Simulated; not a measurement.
Worked example: self-consistent single point of Zr2V3Fe (R3m, 6 atoms in the cell) in the unnamed code.

Method of the run: PBEsol, default PAW files made with PBE (plane waves; the unnamed code).

```yaml
crystal:
  lattice:
    - [2.61988, 1.51259, 4.01689]
    - [-2.61988, 1.51259, 4.01689]
    - [0.00000, -3.02518, 4.01689]
  atoms:
    - { symbol: Zr, position: [0.63002, 0.63002, 0.63002] }
    - { symbol: Zr, position: [0.37413, 0.37413, 0.37413] }
    - { symbol: V, position: [0.00000, 0.50000, 0.00000], spin: 2.0 }
    - { symbol: V, position: [0.00000, 0.00000, 0.50000], spin: 2.0 }
    - { symbol: V, position: [0.50000, 0.00000, 0.00000], spin: 2.0 }
    - { symbol: Fe, position: [0.00000, 0.00000, 0.00000], spin: 4.0 }
```
(The spins are starting values, not results.)

Reference input (self-consistent single point, DFT, PBEsol, plane waves, default PAW files made with PBE): basis.ecutwfc = 420 eV; kpoints.mp_grid.grid = 5 5 5; hamiltonian.xc = pbesol; hamiltonian.pseudopotentials = {kind: paw} (the program's default PAW files); magnetization.spin_polarized = true; scf.occupations.method = gaussian; scf.occupations.width = 0.1 eV. This run's input differs from it in these lines:

Unnamed-code input:
```diff
@@ -16,3 +16,3 @@
 kpoints:
-  mp_grid: { grid: [5, 5, 5] }
+  mp_grid: { grid: [7, 7, 7] }
 hamiltonian:
@@ -23,3 +23,3 @@
 scf:
-  occupations: { method: gaussian, width: 0.1 eV }
+  occupations: { method: gaussian, width: 0.3 eV }
 output:
```

Log, with long lists cut:

```
SCF iter   1: F=—  HF=-21368.697572 eV  |F-HF|=—  |Δ(HF+E_count)|=         —  Δρ=1.95e-1 (↑1.95e-1 ↓1.17e-1)  dr2=7.21e0  dr2_m=2.07e1  M=0.920 μB ∫|m|=1.498 μB  β_m=0.30  ethr=3.10e-3  ⟨swp⟩=4.5  Hψ=14145  notcnv=0
Mixer restart at iter 1: flushing history
all-band conjugate gradients solve this SCF's bands
preconditioner: auto → Kerker (q_TF=auto, 2.643 Å⁻¹)
spin=Collinear: Kerker preconditioning applied to the charge; magnetization (m = ρ↑ − ρ↓) channel mixes plain (no charge-response kernel on spin).
   [... lines left out ...]
SCF iter  14: F=—  HF=-21362.958216 eV  |F-HF|=—  |Δ(HF+E_count)|=   3.00e-9  Δρ=1.41e-6 (↑7.81e-7 ↓1.41e-6)  dr2=4.86e-9  dr2_m=2.06e-10  M=0.000 μB ∫|m|=0.000 μB  β_m=0.92  ethr=3.35e-11  ⟨swp⟩=2.0  Hψ=5944  notcnv=0  defer=196
SCF iter  15: F=-21362.958216 eV  HF=-21362.958216 eV  |F-HF|=7.28e-12  |Δ(HF+E_count)|=  3.64e-11  Δρ=9.78e-8 (↑9.78e-8 ↓8.69e-8)  dr2=6.72e-12  dr2_m=5.51e-12  M=0.000 μB ∫|m|=0.000 μB  ethr=6.16e-12  ⟨swp⟩=6.4  Hψ=13669  notcnv=0
SCF 1 converged in 15 iterations: F = -21362.958216 eV  dr2 = 6.72e-12
WARN: the starting moments were not kept: the SCF closed with an absolute magnetisation of 1.8e-5 μB, where they sum to 10 μB in size (4 sites) …
Magnetization: 0.0000 μB (39.5000 up, 39.5000 down)
   [... lines left out ...]
Absolute magnetization: 0.0000 μB (∫|ρ↑−ρ↓|, with the PAW one-centre terms)
Free energy (F): -21362.958216 eV
Fermi energy:    15.745509 eV
   [... lines left out ...]
  atom   6  Fe     0.00000000    -0.00000000     0.06177467
--- Stress (GPa, compression-positive) ---
       -6.049431       0.000000      -0.000000
        0.000000      -6.049431       0.000000
       -0.000000       0.000000      -5.348825
  P = ⅓ Tr σ = -5.8159 GPa (-58.159 kbar)
  The stress holds the Pulay correction. Without it, at fixed plane waves, as pw.x and ABINIT print it: P = -5.8628 GPa
```

The run converged in 15 iterations. Against the reference run the free energy drops by 21.9 meV/atom, the pressure hardly changes (-5.86 to -5.82 GPa) and the largest force hardly changes (0.451 to 0.457 eV/Å).

The starting cell comes from a database of computed structures (which also holds hypothetical and non-ambient phases and stackings), without a prior relaxation at this level. Its lattice was rescaled by up to half a per cent. One atom was moved a little off its site on purpose. The starting moments vanished: the run ended non-magnetic, which need not be the lowest state. The program warned that a starting moment was not kept. With a pressure of about -6 GPa the cell is away from its equilibrium volume at this level. The unnamed code's pressure includes its estimate of the finite-basis (Pulay) stress.

Cost on one core of a shared machine: roughly 80 s.
